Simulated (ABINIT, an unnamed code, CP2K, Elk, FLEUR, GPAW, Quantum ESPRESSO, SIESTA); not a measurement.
**One structure in several programs: CdF₂ (Fm-3m, 3 atoms in the cell)**

Self-consistent single point.

```yaml
crystal:
  lattice:
    - [0.00000, 2.72077, 2.72077]
    - [2.72077, 0.00000, 2.72077]
    - [2.72077, 2.72077, 0.00000]
  atoms:
    - { symbol: Cd, position: [0.00000, 0.00000, 0.00000] }
    - { symbol: F, position: [0.25000, 0.25000, 0.25000] }
    - { symbol: F, position: [0.75000, 0.75000, 0.75000] }
```

All programs got the same cell, k-point mesh and kind of occupations (in the unnamed code's words: kpoints.mp_grid.grid = 7 7 7; scf.occupations.method = fermi_dirac; scf.occupations.width = 0.02 eV); potentials, basis and cutoffs are each program's usual ones.

| code | model | pressure (GPa) | gap on the mesh (eV) | k-points | cutoff |
|---|---|---|---|---|---|
| SIESTA | GGA PBEsol, numerical atomic orbitals DZP, PseudoDojo PBEsol standard norm-conserving potentials (rewritten from UPF to PSML) | -9.68 | 2.956 | 172 | grid 350 Ry |
| Elk | PBEsol, all-electron FP-LAPW, Elk's shipped species files, APW+lo basis with extra local orbitals | – | 2.892 | 20 | rgkmax 7.5 |
| unnamed code | PBEsol, PAW files made with PBE | -3.61 | 2.890 | 20 | 420 eV |
| CP2K | PBEsol, GPW, DZVP-MOLOPT-PBE-GTH basis, GTH-PBE potentials (POTENTIAL_UZH) | -1.57 | 2.798 | 172 | grid 550 Ry |
| ABINIT | PBEsol, PAW (JTH v2.0 PBE PAW, files made for PBE) | -3.72 | 2.864 | 20 | 24 Ha |
| GPAW | PBEsol, GPAW PAW datasets PBEsol (made by gpaw-setup) | – | 2.864 | 20 | 950 eV |
| FLEUR | PBEsol, all-electron FLAPW (FLEUR), scalar-relativistic valence | – | 3.005 | 20 | Kmax 4 1/bohr |
| Quantum ESPRESSO | PBEsol, PseudoDojo standard norm-conserving (PBESOL) pseudopotentials | -3.32 | 2.910 | 20 | 105 Ry |

A dash marks a value that a program does not give, or that is left out as unsure.

Gaps are read on the mesh.

The spread over the programs that give each value: pressure within 8.11 GPa; gap on the mesh within 0.207 eV.

The starting cell comes from a database of computed structures (which also holds hypothetical and non-ambient phases and stackings), without a prior relaxation at this level. Its lattice was rescaled by a random factor within 2.5 % of one. On the unnamed code's run: In the base run, with a pressure of about -3 GPa the cell is away from its equilibrium volume at this level.

Q: Why do the programs differ, and what cannot be compared?

A: Differences of this kind can come from the potentials, where these differ, and from what each basis and cutoff leave unconverged. The valence holds different numbers of electrons (SIESTA 34, the unnamed code 34, CP2K 26, ABINIT 26, GPAW 26, FLEUR 32, Quantum ESPRESSO 34). The zero of total energies and Fermi levels follows the potentials and each program's conventions, so they are not compared here. SIESTA and CP2K use small atom-centred bases, whose incompleteness enters pressures, forces and empty levels differently from a plane-wave cutoff. Elk and FLEUR treat all electrons, but the usual bases taken here (sphere radii, linearisation, local orbitals, empty states) were not tested for convergence, so the values are no reference for the others. The unnamed code's pressure is given at a fixed set of plane waves, as the other plane-wave codes print theirs; with its correction for the finite basis it is -3.20 GPa (the shift of 0.42 GPa shows how far the cutoff is from converged). The pressure of GPAW is left out: its cutoff lies under the one at which its stress was checked. The programs reduce the same mesh by symmetry to different extents, which changes the work and not the result. In the pressure, SIESTA (by 6.06) and CP2K (by 2.05) lie more than 1 GPa from the median of the plane-wave programs. In the gap, FLEUR (by 0.128) lies more than 0.12 eV from the median of the plane-wave programs.

Keys are those of the unnamed code.
